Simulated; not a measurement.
**A computed series for hypothetical anti-perovskite Mn3SiN: magnetic orders**

The reference is Mn3SiN in the anti-perovskite structure (space group Pm-3m, No. 221; a = 3.719 Å; ferromagnetic; a hypothetical phase, not in the database extracts checked).

Each order is relaxed in cell and atoms; arrows give the starting signs on the magnetic atoms, listed in pairs that are one lattice vector of the small cell apart. q is the wavevector that doubles the cell, not always that of the magnetic order: the ↑↑↑↓↓↓ start has one pair up, one antiparallel and one down.

Method: PBE, no spin-orbit coupling.

Notes on the quantities. energy relative to the base: σ→0; to 0.01 eV only: unlike meshes or grids; space group: of the atoms, moments ignored.

| variant | energy relative to the base | magnetic state | volume per atom | space group | largest site moment |
|---|---|---|---|---|---|
| base | 0.00 eV/atom | ferromagnetic | 10.29 Å³ | Pm-3m (No. 221) | 0.63 μB |
| non-magnetic | +0.04 eV/atom | – | 10.22 Å³ | Pm-3m (No. 221) | – |
| ↑↓↑↓↑↓ start, q = (1/2, 1/2, 1/2), 10 atoms | -0.01 eV/atom | antiferromagnetic (moments cancel) | 10.48 Å³ | R-3m (No. 166) | 1.12 μB |
| ↑↑↑↓↓↓ start, q = (0, 0, 1/2), 10 atoms | 0.00 eV/atom | ___ | 10.52 Å³ | ___ | ___ |
| ↑↓↑↓↑↓ start, q = (0, 1/2, 1/2), 10 atoms | 0.00 eV/atom | antiferromagnetic (moments cancel) | 10.38 Å³ | Amm2 (No. 38) | ___ |

Q: What belongs in the blanks?

A: 
- ↑↑↑↓↓↓ start, q = (0, 0, 1/2), 10 atoms, magnetic state: ferrimagnetic
- ↑↑↑↓↓↓ start, q = (0, 0, 1/2), 10 atoms, space group: Pmmm (No. 47)
- ↑↑↑↓↓↓ start, q = (0, 0, 1/2), 10 atoms, largest site moment: 1.68 μB
- ↑↓↑↓↑↓ start, q = (0, 1/2, 1/2), 10 atoms, largest site moment: 0.99 μB

The magnetic state is the one reached from the starting moments; the real material's order can differ, and small cells can't hold many antiferromagnetic ones. No phonon test of stability was made. Spin-polarised in the final run: base, ↑↓↑↓↑↓ start, q = (1/2, 1/2, 1/2), 10 atoms, ↑↑↑↓↓↓ start, q = (0, 0, 1/2), 10 atoms and ↑↓↑↓↑↓ start, q = (0, 1/2, 1/2), 10 atoms; the other runs are not. Mn3SiN is magnetic at this level: the non-magnetic run lies above all the magnetic ones.
